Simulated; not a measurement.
A structure of PtSe2 on PtSe2 on PtSe2 on PtSe2 (PtSe2 octahedral (1T); facing Se atop Se, which symmetry holds and which is mostly a maximum against sliding) off equilibrium:

```yaml
crystal:
  lattice:
    - [3.70673, 0.00000, 0.00000]
    - [-1.85337, 3.21013, 0.00000]
    - [0.00000, 0.00000, 37.78000]
  atoms:
    - { symbol: Se, position: [0.66667, 0.33333, 0.23822] }
    - { symbol: Pt, position: [0.00000, 0.00000, 0.27290] }
    - { symbol: Se, position: [0.33333, 0.66667, 0.30757] }
    - { symbol: Se, position: [0.33333, 0.66667, 0.38962] }
    - { symbol: Pt, position: [0.00000, 0.00000, 0.42430] }
    - { symbol: Se, position: [0.66667, 0.33333, 0.45897] }
    - { symbol: Se, position: [0.66667, 0.33333, 0.54103] }
    - { symbol: Pt, position: [0.00000, 0.00000, 0.57570] }
    - { symbol: Se, position: [0.33333, 0.66667, 0.61038] }
    - { symbol: Se, position: [0.33333, 0.66667, 0.69243] }
    - { symbol: Pt, position: [0.00000, 0.00000, 0.72710] }
    - { symbol: Se, position: [0.66667, 0.33333, 0.76178] }
```

Calculation: PBE+D3(BJ) (plane waves to 420 eV, PAW). Scalar-relativistic, without spin–orbit coupling. Its k-point mesh 9×9×1, Fermi–Dirac width 0.01 eV. A dipole correction is on.

Problem. What forces act on the atoms (eV/Å, in the order given)?

Solution. 
| atom | Fx | Fy | Fz |
|---|---|---|---|
| Se1 | 0.000 | 0.000 | -0.219 |
| Pt2 | 0.000 | 0.000 | 0.015 |
| Se3 | 0.000 | 0.000 | -0.249 |
| Se4 | 0.000 | 0.000 | 0.196 |
| Pt5 | 0.000 | 0.000 | 0.014 |
| Se6 | 0.000 | 0.000 | -0.177 |
| Se7 | 0.000 | 0.000 | 0.177 |
| Pt8 | 0.000 | 0.000 | -0.014 |
| Se9 | 0.000 | 0.000 | -0.196 |
| Se10 | 0.000 | 0.000 | 0.249 |
| Pt11 | 0.000 | 0.000 | -0.015 |
| Se12 | 0.000 | 0.000 | 0.219 |
